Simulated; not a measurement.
**Computed paths: interstitial S in diamond, neutral cell**

Defect: interstitial S in diamond, neutral cell. These are PBE, PAW (plane waves to 420 eV) values and carry that method's errors.

64-site cell at the relaxed PBE lattice, a 2×2×2 k-point mesh shifted by half a step, smearing 0.01 eV, spin-restricted, no finite-size correction. Static, classical nuclei. The host's phase is taken as given; its stability against other phases was not computed. The charge state is imposed; whether it is stable for some Fermi level was not computed. Sites that were not tried may lie lower.

| Route | Start site over the lowest site run (eV) | Hop (Å) | Forward barrier (eV) | Backward barrier (eV) | Neighbours at the start | Neighbours at the saddle | Saddle order |
|---|---|---|---|---|---|---|---|
| several atoms move together, S the farthest (a rearrangement that moves the defect's centre by under 1 Å) | 0.00 | 0.85 | 1.05 | 1.05 | C at 1.45, 2 C at 1.63, 3 C at 2.10 Å | 2 C at 1.54, 2 C at 1.83, 2 C at 2.10 Å | inconclusive, on a symmetry element |

Paths come from climbing-image nudged elastic band runs.  A band can be held on a symmetry element, so unchecked saddle points there may be too high. A further band (several atoms move together, S the farthest, 1.49 Å) gave 1.05 eV forward on its own sampling, 1.05 eV above the lowest site run, but the program flagged its barrier as in doubt, so it is not taken as a result.
